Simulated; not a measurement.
C (hexagonal diamond, lonsdaleite, P6_3/mmc; not graphite), the program with r2SCAN, rigid bands: Condition of this run: biaxial stress in the c plane of 22 GPa (compression positive) (the target of the relaxation). band gap 3.40 eV, N_c = 1.17e19 cm⁻³ and N_v = 1.85e19 cm⁻³ at 300 K, conductivity masses along z (a = (2.46, 0.00, 0.00) Å; b = (-1.23, 2.13, 0.00) Å; c = (0.00, 0.00, 4.16) Å) of 0.269 mₑ (electrons) and 0.676 mₑ (holes). Take k_BT = 0.02585 eV.

### Question
Find the intrinsic carrier density and the intrinsic Fermi level.

### Answer
n_i = √(N_c N_v) exp(−E_g/2k_BT) = 1.47e19 × exp(−65.76) = 4.1e-10 cm⁻³. The level lies (k_BT/2) ln(N_v/N_c) = 6 meV from mid-gap (positive towards the conduction band). Each 0.1 eV added to the gap lowers n_i by a factor of 6.9.

### Question
What built-in voltage has an abrupt junction with N_A = 1e17 and N_D = 1e17 cm⁻³, all dopants ionised?

### Answer
V_bi = E_g/e − (k_BT/e) ln(N_c N_v/(N_A N_D)) = 3.40 − 0.02585 × 9.98 = 3.14 V. It follows the computed gap one for one.

### Question
A film of it is 8 nm thick, with its normal along the direction named. Estimate the confinement energies in an infinite well.

### Answer
ħ²π²/(2m t²) = 0.376 eV·nm²/(m/mₑ × t²) gives 21.8 meV for electrons and 8.69 meV for holes, so the gap would widen to about 3.43 eV. Finite barriers and nonparabolic bands lower this, and with several valleys or bands the heaviest mass along the normal sets the lowest level, not this average.

Rigid, parabolic bands with the computed gap; masses take one relaxation time for all states. Spin-orbit coupling is left out. Geometry: cell and atoms relaxed with PBEsol.
